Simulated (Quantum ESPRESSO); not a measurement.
## Worked example: self-consistent single point of Mg4Se3S (R3m, 8 atoms in the cell) in Quantum ESPRESSO

Method: PBEsol, GBRV 1.5 ultrasoft (PBESOL) pseudopotentials (plane waves; Quantum ESPRESSO).

Input:

```fortran
&CONTROL
    calculation = 'scf'
    prefix = 'Mg4Se3S'
    outdir = './tmp/'
    pseudo_dir = './'
    tprnfor = .true.
    tstress = .true.
/
&SYSTEM
    ibrav = 0
    celldm(1) = 26.2765625495
    nat = 8
    ntyp = 3
    ecutwfc = 40
    ecutrho = 200
    occupations = 'fixed'
    nbnd = 36
/
&ELECTRONS
    conv_thr = 1.0d-9
    mixing_beta = 0.7
/
ATOMIC_SPECIES
Mg    24.3050  mg_pbesol_v1.4.uspp.F.UPF
Se    78.9710  se_pbesol_v1.uspp.F.UPF
S     32.0600  s_pbesol_v1.4.uspp.F.UPF
ATOMIC_POSITIONS {crystal}
Mg    0.0020030000    0.0020030000    0.0020030000
Mg    0.2502530000    0.2502530000    0.2502530000
Mg    0.4997570000    0.4997570000    0.4997570000
Mg    0.7478800000    0.7478800000    0.7478800000
Se    0.9385700000    0.9385700000    0.9385700000
Se    0.1875330000    0.1875330000    0.1875330000
Se    0.4367070000    0.4367070000    0.4367070000
S     0.6873200000    0.6873200000    0.6873200000
K_POINTS {automatic}
4 4 4  0 0 0
CELL_PARAMETERS {alat}
   0.1507462223     0.0870333720     0.9847338567
  -0.1507462223     0.0870333720     0.9847338567
   0.0000000000    -0.1740667441     0.9847338567
```

The program printed (abridged):

```
     Message from routine setup:
     using ibrav=0 with symmetry is DISCOURAGED, use correct ibrav instead
     G-vector sticks info
     --------------------
     sticks:   dense  smooth     PW     G-vecs:    dense   smooth      PW
     Sum        3273    2603    801                67209    48021    8217

     bravais-lattice index     =            0
     lattice parameter (alat)  =      26.2766  a.u.
     unit-cell volume          =    1406.3973 (a.u.)^3
     number of atoms/cell      =            8
     number of atomic types    =            3
     number of electrons       =        64.00
     number of Kohn-Sham states=           36
     kinetic-energy cutoff     =      40.0000  Ry
     charge density cutoff     =     200.0000  Ry
     scf convergence threshold =      1.0E-09
     mixing beta               =       0.7000
     number of iterations used =            8  plain     mixing
     Exchange-correlation= SLA  PW   PSX  PSC
                           (   1   4  10   8   0   0   0)

     crystal axes: (cart. coord. in units of alat)
               a(1) = (   0.150746   0.087033   0.984734 )
               a(2) = (  -0.150746   0.087033   0.984734 )
               a(3) = (   0.000000  -0.174067   0.984734 )

     reciprocal axes: (cart. coord. in units 2 pi/alat)
               b(1) = (  3.316833  1.914974  0.338501 )
               b(2) = ( -3.316833  1.914974  0.338501 )
               b(3) = (  0.000000 -3.829949  0.338501 )

     ./mg_pbesol_v1.4.uspp.F.UPF
     Pseudo is Ultrasoft, Zval = 10.0
     Using radial grid of  821 points,  7 beta functions with:
     Q(r) pseudized with  8 coefficients,  rinner =    1.200   1.200   1.200
                                                       1.200   1.200

     ./se_pbesol_v1.uspp.F.UPF
     Pseudo is Ultrasoft + core correction, Zval =  6.0
     Using radial grid of  877 points,  6 beta functions with:
     Q(r) pseudized with  8 coefficients,  rinner =    1.300   1.300   1.300
                                                       1.300   1.300

     ./s_pbesol_v1.4.uspp.F.UPF
     Pseudo is Ultrasoft + core correction, Zval =  6.0
     Using radial grid of  907 points,  6 beta functions with:
     Q(r) pseudized with  8 coefficients,  rinner =    1.300   1.300   1.300
                                                       1.300   1.300

     atomic species   valence    mass     pseudopotential
     Mg               10.00    24.30500     Mg( 1.00)
     Se                6.00    78.97100     Se( 1.00)
     S                 6.00    32.06000     S ( 1.00)

      6 Sym. Ops. (no inversion) found

   Cartesian axes

     site n.     atom                  positions (alat units)
         1        Mg     tau(   1) = (   0.0000000  -0.0000000   0.0059173  )
         2        Mg     tau(   2) = (   0.0000000  -0.0000000   0.7392978  )
         3        Mg     tau(   3) = (   0.0000000  -0.0000000   1.4763829  )
         4        Mg     tau(   4) = (   0.0000000  -0.0000000   2.2093883  )
         5        Se     tau(   5) = (   0.0000000  -0.0000000   2.7727250  )
         6        Se     tau(   6) = (   0.0000000  -0.0000000   0.5540103  )
         7        Se     tau(   7) = (   0.0000000  -0.0000000   1.2901205  )
         8        S      tau(   8) = (   0.0000000  -0.0000000   2.0304818  )

     number of k points=    13
                       cart. coord. in units 2pi/alat
        k(    1) = (   0.0000000   0.0000000   0.0000000), wk =   0.0312500
        k(    2) = (   0.0000000  -0.9574871   0.0846252), wk =   0.1875000
        k(    3) = (   0.0000000   1.9149743  -0.1692505), wk =   0.0937500
   [... 10 lines left out ...]

     Dense  grid:    67209 G-vectors     FFT dimensions: ( 120, 120, 120)

     Smooth grid:    48021 G-vectors     FFT dimensions: ( 108, 108, 108)

     Initial potential from superposition of free atoms

     starting charge      62.7989, renormalised to      64.0000

     Self-consistent Calculation

     iteration #  1     ecut=    40.00 Ry     beta= 0.70
     Davidson diagonalization with overlap
     ethr =  1.00E-02,  avg # of iterations =  6.1

     total energy              =    -654.88858571 Ry
     estimated scf accuracy    <       0.67408805 Ry

     iteration #  2     ecut=    40.00 Ry     beta= 0.70
     Davidson diagonalization with overlap
     ethr =  1.05E-03,  avg # of iterations =  2.5

     total energy              =    -655.09708444 Ry
     estimated scf accuracy    <       0.13774463 Ry

     iteration #  3     ecut=    40.00 Ry     beta= 0.70
     Davidson diagonalization with overlap
     ethr =  2.15E-04,  avg # of iterations =  4.1

     total energy              =    -655.11996040 Ry
     estimated scf accuracy    <       0.00442777 Ry

   [... 6 blocks of this kind left out ...]

     iteration # 10     ecut=    40.00 Ry     beta= 0.70
     Davidson diagonalization with overlap
     ethr =  2.44E-10,  avg # of iterations =  2.0

     total energy              =    -655.12104388 Ry
     estimated scf accuracy    <       0.00000001 Ry

     iteration # 11     ecut=    40.00 Ry     beta= 0.70
     Davidson diagonalization with overlap
     ethr =  1.95E-11,  avg # of iterations =  4.6

     End of self-consistent calculation

          k = 0.0000 0.0000 0.0000 (  5939 PWs)   bands (ev):

   -71.4490 -71.2687 -71.2241 -71.2189 -38.4141 -38.4029 -38.4029 -38.2309
   -38.2301 -38.2301 -38.1861 -38.1855 -38.1855 -38.1834 -38.1834 -38.1739
    -8.7801  -8.5206  -8.4844  -8.1708  -0.4488   0.7136   0.8027   2.0592
     2.0592   2.5290   2.5290   2.6836   2.6896   2.6896   2.8033   2.8033
     5.2438   6.7606   6.8775   6.9635

          k = 0.0000-0.9575 0.0846 (  6009 PWs)   bands (ev):

   -71.4489 -71.2687 -71.2241 -71.2189 -38.4141 -38.4033 -38.4030 -38.2309
   -38.2306 -38.2302 -38.1861 -38.1860 -38.1856 -38.1839 -38.1835 -38.1738
    -8.5431  -8.3405  -8.2971  -8.0568  -0.0384   0.2974   0.5769   0.9059
     1.1867   1.5902   1.7732   1.9816   2.1205   2.4544   2.5022   2.5567
     6.8310   7.1906   7.4786   8.0062

   [... 11 blocks of this kind left out ...]

     highest occupied, lowest unoccupied level (ev):     2.8033    5.2438

!    total energy              =    -655.12104388 Ry
     estimated scf accuracy    <          9.9E-10 Ry

     The total energy is the sum of the following terms:
     one-electron contribution =    -470.63766788 Ry
     hartree contribution      =     235.49776804 Ry
     xc contribution           =    -163.25987245 Ry
     ewald contribution        =    -256.72127160 Ry

     convergence has been achieved in  11 iterations

     Forces acting on atoms (cartesian axes, Ry/au):

     atom    1 type  1   force =     0.00000000    0.00000000    0.00280236
     atom    2 type  1   force =     0.00000000    0.00000000    0.00282334
     atom    3 type  1   force =     0.00000000    0.00000000   -0.00271196
     atom    4 type  1   force =     0.00000000    0.00000000   -0.00246131
     atom    5 type  2   force =     0.00000000    0.00000000    0.00297567
     atom    6 type  2   force =     0.00000000    0.00000000    0.00010536
     atom    7 type  2   force =     0.00000000    0.00000000   -0.00287434
     atom    8 type  3   force =     0.00000000    0.00000000   -0.00065912

     Total force =     0.006841     Total SCF correction =     0.000065

          total   stress  (Ry/bohr**3)                   (kbar)     P=      -14.49
  -0.00009588   0.00000000   0.00000000          -14.10        0.00        0.00
  -0.00000000  -0.00009588  -0.00000000           -0.00      -14.10       -0.00
   0.00000000  -0.00000000  -0.00010383            0.00       -0.00      -15.27

   JOB DONE.
```

The run converged in 11 iterations.

The starting cell comes from a database of computed structures (which also holds hypothetical and non-ambient phases and stackings), without a prior relaxation at this level.

Cost on one core of a shared machine: roughly 10 min.
